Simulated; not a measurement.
Consider the following.

End structure of the (112) surface of TaP in its 1x1 cell (cut with top plane 2 Ta, bottom plane 2 P), outermost plane spacing 0.36 Å in the ideal cut:

```
CELL_PARAMETERS angstrom
      4.71907     0.00000     0.00000
      0.00000     6.17247     0.00000
      0.00000     0.00000    27.50000
ATOMIC_POSITIONS crystal
  P  0.23155 0.63780 0.29192
  P  0.51845 0.13780 0.29192
  Ta 0.73920 0.77920 0.31203
  Ta 0.01080 0.27920 0.31203
  P  0.75351 0.49000 0.37463
  P  0.99649 0.99000 0.37463
  Ta 0.25135 0.63338 0.38627
  Ta 0.49865 0.13338 0.38627
  P  0.24953 0.34478 0.45329
  P  0.50047 0.84478 0.45329
  Ta 0.75063 0.48768 0.46732
  Ta 0.99937 0.98768 0.46732
  P  0.75052 0.20015 0.53380
  P  0.99948 0.70015 0.53380
  Ta 0.25045 0.34239 0.54541
  Ta 0.49955 0.84239 0.54541
  P  0.24502 0.05412 0.61030
  P  0.50498 0.55412 0.61030
  Ta 0.74765 0.19578 0.62779
  Ta 0.00235 0.69578 0.62779
  P  0.75574 0.90746 0.69991
  P  0.99426 0.40746 0.69991
  Ta 0.26179 0.05239 0.69733
  Ta 0.48821 0.55239 0.69733
```

Set-up: 24 atoms, P12Ta12, 11.3 Å thick at the start; mesh 8x6x1; 0.1 eV smearing; dipole correction on; all atoms relaxed; start symmetry kept, larger cells not searched; no spin, no spin-orbit, no U.

Task: What is the computed surface energy (mean of two unlike faces) (PBE run with an electronic-structure code)?

Result: 2.25 J/m²

Task: Estimate the work function of the top face that PBE returns for this input.

Result: 3.84 eV
